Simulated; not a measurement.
**ZrSe2 with two functionals**

Start from ZrSe$_{2}$ in the CdI2 type structure (space group P-3m1, No. 164; a = 3.735 Å, c = 6.032 Å; layered, stacked along the Cartesian z axis).

(Cell as relaxed with PBE-D3(BJ).)

Levels (PAW): PBE-D3(BJ) (420 eV, no SOC); r2SCAN+rVV10 (500 eV, no SOC).

Each level relaxes its own structure.

```
quantity             PBE-D3(BJ)  r2SCAN+rVV10
-------------------  ----------  ------------
volume per atom        24.29 Å³           ___
lattice parameter a     3.735 Å           ___
lattice parameter c     6.032 Å           ___
band gap                   zero           ___
```

Task: Predict the r2SCAN+rVV10 column.

Result: 
- volume per atom, r2SCAN+rVV10: 25.61 Å³
- lattice parameter a, r2SCAN+rVV10: 3.789 Å
- lattice parameter c, r2SCAN+rVV10: 6.182 Å
- band gap, r2SCAN+rVV10: 0.59 eV

PBE-D3(BJ)'s volume per atom lies 1.32 Å³ below r2SCAN+rVV10's (5.2 %); PBE-D3(BJ)'s lattice parameter a lies 0.0534 Å below r2SCAN+rVV10's (1.4 %); PBE-D3(BJ)'s lattice parameter c lies 0.1506 Å below r2SCAN+rVV10's (2.4 %); they disagree on the band gap. Neither level is exact; r2SCAN+rVV10 is the comparison here, not a measurement.

No phonon test of stability was made. All final runs are without spin polarisation. Gaps under 0.05 eV, about the width of the smearing, are given as zero. A zero or small gap of ZrSe2 can be the functional's error rather than a property of the material.
